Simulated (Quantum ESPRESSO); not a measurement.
Band structure of the (001) slab of MgH2 (cut from a parent of space group no. 136; 18 atoms in the cell).

```yaml
crystal:
  lattice:
    - [4.47669, 0.00000, 0.00000]
    - [0.00000, 4.47669, 0.00000]
    - [0.00000, 0.00000, 17.48130]
  atoms:
    - { symbol: Mg, position: [0.50057, 0.50509, 0.28692] }
    - { symbol: Mg, position: [0.98812, 0.00095, 0.36981] }
    - { symbol: Mg, position: [0.50364, 0.50034, 0.45614] }
    - { symbol: Mg, position: [0.99241, 0.00959, 0.54286] }
    - { symbol: Mg, position: [0.50752, 0.49478, 0.62860] }
    - { symbol: Mg, position: [0.00738, 0.99862, 0.71811] }
    - { symbol: H, position: [0.68898, 0.68967, 0.36955] }
    - { symbol: H, position: [0.28519, 0.30374, 0.37061] }
    - { symbol: H, position: [0.79969, 0.18664, 0.28425] }
    - { symbol: H, position: [0.18815, 0.79746, 0.28219] }
    - { symbol: H, position: [0.69721, 0.69393, 0.54414] }
    - { symbol: H, position: [0.30795, 0.30038, 0.54470] }
    - { symbol: H, position: [0.82012, 0.20129, 0.45884] }
    - { symbol: H, position: [0.19146, 0.79813, 0.45762] }
    - { symbol: H, position: [0.70136, 0.70274, 0.71382] }
    - { symbol: H, position: [0.31339, 0.31092, 0.71682] }
    - { symbol: H, position: [0.80976, 0.20749, 0.62819] }
    - { symbol: H, position: [0.19710, 0.79824, 0.62680] }
```

Method: PBE, GBRV 1.5 ultrasoft (PBE) pseudopotentials (plane waves; Quantum ESPRESSO).

Settings: ecutwfc = 40 Ry; ecutrho = 200 Ry; occupations = smearing; smearing = gaussian; degauss = 0.0147 Ry; mixing_mode = local-TF; potentials = {Mg: mg_pbe_v1.4.uspp.F.UPF, H: h_pbe_v1.4.uspp.F.UPF}; K_POINTS = automatic 3 3 1 0 0 0; nbnd = 48; conv_thr = 1e-10 Ry; mixing_beta = 0.3.

The starting cell comes from a database of computed structures (which also holds hypothetical and non-ambient phases and stackings), without a prior relaxation at this level. The slab is cut from that crystal, and its faces are unrelaxed. Its atoms were displaced at random.

Q: Predict the gap along the standard path and the places of the band edges.

A: The gap along the path is 2.83 eV, direct at Γ to within 0.01 eV.

Levels in eV from the top of the valence band on the SCF mesh, bands 33 to 40:
| point | 33 | 34 | 35 | 36 | 37 | 38 | 39 | 40 |
|---|---|---|---|---|---|---|---|---|
| M | -1.77 | -1.70 | -1.11 | -1.06 | 2.95 | 3.05 | 3.95 | 4.02 |
| Γ | -0.61 | -0.38 | -0.04 | 0.00 | 2.83 | 3.11 | 4.60 | 4.94 |
| X | -0.54 | -0.43 | -0.34 | -0.22 | 3.66 | 3.84 | 4.89 | 4.91 |
